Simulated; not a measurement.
For Al₄C₃ (R-3m, No. 166), PBE (plane waves, PAW) gives:

* **lattice parameter a**: 3.355 Å
* **c axis length**: 25.124 Å

Question: What does r²SCAN+rVV10 (PAW) give for the same quantities?

Answer: 
- lattice constant a: 3.334 Å (drops by 0.6 %)
- lattice parameter c: 24.924 Å (drops by 0.8 %)

Changes are worked out from the printed values.

Unless a cell is named, each level is at its own relaxed cell (PBE 11.66, r²SCAN+rVV10 11.42 Å³/atom).

The program's density-functional and Hartree–Fock values are scalar-relativistic unless marked +SOC, with PAW data made under PBE.

The program is a quantum-chemistry and plane-wave code.
